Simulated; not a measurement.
## A computed series for ZrN: response to strain

The reference is ZrN in the rock salt structure (space group Fm-3m, No. 225; relaxed with 0.1 eV smearing).

```
CELL_PARAMETERS angstrom
      0.00000     2.29754     2.29754
      2.29754     0.00000     2.29754
      2.29754     2.29754     0.00000
ATOMIC_POSITIONS crystal
  N  0.00000 0.00000 0.00000
  Zr 0.50000 0.50000 0.50000
```

Cartesian axes are those of the cell as printed.

Strains are applied to the cell and any free atomic positions relax; under biaxial strain the out-of-plane vector relaxes too.

Level of theory: Kohn–Sham DFT with the PBE functional, run with PAW and 420 eV plane waves, no spin-orbit coupling.

Notes on the quantities. energy relative to the base: free energy F; pressure: mean of the normal stresses, compression positive.

```csv
variant,energy relative to the base,pressure,volume per atom
base,0 meV/atom,0.0 GPa,12.13 Å³
"biaxial strain +1.17 %, plane normal [001], relaxed out of plane",+5.9 meV/atom,-4.3 GPa,12.35 Å³
"biaxial strain +0.86 %, plane normal [110], relaxed out of plane",+2.7 meV/atom,-2.7 GPa,12.26 Å³
"biaxial strain +3.75 %, plane normal [110], relaxed out of plane",(withheld),(withheld),(withheld)
uniaxial strain ε_xx = −1.83 %,+7.2 meV/atom,5.0 GPa,11.91 Å³
uniaxial strain ε_xx = +2.53 %,+12 meV/atom,-5.6 GPa,12.43 Å³
uniaxial strain ε_zz = +5.96 %,+56 meV/atom,-11.1 GPa,12.85 Å³
tensor shear ε_xy = +2.93 %,+16 meV/atom,0.2 GPa,12.12 Å³
tensor shear ε_xz = −1.80 %,+5.9 meV/atom,0.1 GPa,12.12 Å³
tensor shear ε_yz = −0.89 %,+1.5 meV/atom,0.0 GPa,12.13 Å³
```

Problem. What belongs in the blanks?

Solution. 
- biaxial strain +3.75 %, plane normal [110], relaxed out of plane, energy relative to the base: +48 meV/atom
- biaxial strain +3.75 %, plane normal [110], relaxed out of plane, pressure: -10.7 GPa
- biaxial strain +3.75 %, plane normal [110], relaxed out of plane, volume per atom: 12.75 Å³

A biaxial case was relaxed in a doubled cell and then solved in the primitive one. Stability against distortions was not tested. The final runs are not spin-polarised. An odd electron count without spin: ZrN.
